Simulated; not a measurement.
Defect migration in 3C silicon carbide: interstitial H, charge state +1. All values below come from PBE, PAW (plane waves to 420 eV).

Cell of 64 host sites held at the relaxed PBE lattice; a 2×2×2 k-point mesh shifted by half a step; Fermi-Dirac width 0.01 eV, spin-restricted; finite-size errors left in. Static, classical nuclei. The charge state is imposed; whether it is stable for some Fermi level was not computed. Sites that were not tried may lie lower.

Barriers: single points on a 3×3×3 k-point mesh shifted by half a step at the bands' geometries.

The step: H moves alone to another site. Atoms about the jump, Cartesian Å from the middle of the jump, before and after:

```tsv
atom	x0	y0	z0	x1	y1	z1
H1	0.00	0.68	0.67	0.00	-0.68	-0.67
C2	0.67	0.04	0.04	0.67	-0.04	-0.04
Si3	-0.44	-1.19	1.14	-0.44	-1.14	1.19
Si4	-0.44	1.14	-1.19	-0.44	1.19	-1.14
C5	-1.49	-0.01	2.19	-1.50	0.01	2.21
C6	-1.50	-2.21	-0.01	-1.49	-2.19	0.01
C7	-1.49	2.19	-0.01	-1.50	2.21	0.01
C8	-1.50	-0.01	-2.21	-1.49	0.01	-2.19
Si9	-2.59	1.09	1.09	-2.59	1.10	1.10
Si10	-2.59	-1.10	-1.10	-2.59	-1.09	-1.09
Si11	1.89	1.14	1.14	1.80	1.11	1.11
Si12	1.80	-1.11	-1.11	1.89	-1.14	-1.14
```

Question: Where do these atoms stand at the saddle point, and how high is it?

Answer: 
| atom | x | y | z |
|---|---|---|---|
| H1 | -0.39 | -0.02 | 0.03 |
| C2 | 0.72 | 0.02 | -0.01 |
| Si3 | -0.44 | -1.24 | 1.24 |
| Si4 | -0.42 | 1.22 | -1.22 |
| C5 | -1.48 | -0.01 | 2.21 |
| C6 | -1.48 | -2.20 | 0.02 |
| C7 | -1.48 | 2.20 | -0.01 |
| C8 | -1.48 | 0.01 | -2.19 |
| Si9 | -2.58 | 1.09 | 1.09 |
| Si10 | -2.58 | -1.09 | -1.08 |
| Si11 | 1.79 | 1.13 | 1.13 |
| Si12 | 1.79 | -1.13 | -1.12 |
It lies 0.13 eV above the start and 0.13 eV above the end. The saddle point's order was not checked, and it lies on a symmetry element of the cell, where a band can be held.
